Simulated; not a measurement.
## Element substitutions in MoS2

The reference is MoS2 in the 2H-MoS2 type structure (space group P6_3/mmc, No. 194; layered, stacked along the Cartesian z axis).

```yaml
crystal:
  lattice:
    - [3.10903, 0.00000, 0.00000]
    - [-1.55452, 2.69250, 0.00000]
    - [0.00000, 0.00000, 11.70864]
  atoms:
    - { symbol: Mo, position: [0.33333, 0.66667, 0.25000] }
    - { symbol: Mo, position: [0.66667, 0.33333, 0.75000] }
    - { symbol: S, position: [0.33333, 0.66667, 0.61648] }
    - { symbol: S, position: [0.66667, 0.33333, 0.11648] }
    - { symbol: S, position: [0.66667, 0.33333, 0.38352] }
    - { symbol: S, position: [0.33333, 0.66667, 0.88352] }
```

Each row replaces one element on all its sites; cell and atoms are relaxed.

Levels (PAW, earlier PAW set): PBEsol-D3(BJ) (420 eV, spin-orbit coupling left out); r2SCAN (500 eV, scalar-relativistic without spin-orbit coupling); PBEsol+SOC (420 eV, or 600 eV for IrS2 and MoIr2, spin-orbit coupling included).

Band gaps by level, all at the geometries relaxed with PBEsol-D3(BJ):

```csv
case,PBEsol-D3(BJ),r2SCAN,PBEsol+SOC
base,0.52 eV,0.68 eV,0.52 eV
Mo → Ir,zero,zero,zero
Mo → W,0.66 eV,0.81 eV,0.62 eV
S → Ir,zero,zero,zero
```

Single points use the geometry relaxed with PBEsol-D3(BJ). Differences between runs with and without spin-orbit coupling are approximate. Spin-orbit coupling, missing from the scalar runs, can matter with W. No phonon test of stability was made. As relaxed here, IrS2 and MoIr2 are hypothetical phases, not in the database extracts checked. The runs without spin-orbit coupling are not spin-polarised. MoIr2 changed shape or symmetry markedly on relaxing and may have left the parent's structure type. IrS2 has a high density of states at the Fermi level and may be magnetic at this level.
